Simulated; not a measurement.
```
La
1.0
    3.78232     0.00000     0.00000
   -1.89116     3.27559     0.00000
    0.00000     0.00000     6.09966
La
2
Cartesian
  0.00000   0.00000   0.00000
  0.00000   4.36745   3.04983
```

Calculation: PBE (plane waves to 420 eV, PAW). No spin–orbit coupling. Its k-point mesh 27×27×24, Fermi–Dirac width 0.1 eV.

Which polytype is this, and how does it compare with the cubic form?

La 2H (hh), stacking AC, hexagonality 100 %, space group P6_3/mmc (in a form that need not be the stable one); +25 meV/atom against 3C, layer spacing over a = 0.8063 (ideal 0.8165).
